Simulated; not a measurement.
Structures of equal composition on the (111) surface of silicon: C on one of 4 surface atoms, H on every dangling bond; C on one of 4 atoms under the surface, H on every dangling bond. The slabs share one bottom face, and each structure is named by its start. These are constructed structures in small cells; real faces may alloy, dewet or reconstruct in larger ones, and not all known structures of the face are among them. Slabs of about 14 Å, Fermi-Dirac smearing of 0.025 eV. Bottom of the slabs: built like the top, H on every dangling bond, free. Relaxed from the named starts with such symmetry as they have, on meshes of like density; energies extrapolated to zero smearing; spin only where a row says so; no spin-orbit coupling, no U. Brackets mark spin-polarised runs, whose order is one that fits the cell. Where a second, spin-polarised start was run, the lower counts.

These are PBE (plane waves to 420 eV, PAW) values and carry that method's errors.

Q: Order them by energy per 1x1 cell (lowest first) at the level PBE.

A: C on one of 4 surface atoms, H on every dangling bond (0.000 eV), C on one of 4 atoms under the surface, H on every dangling bond (0.100 eV)
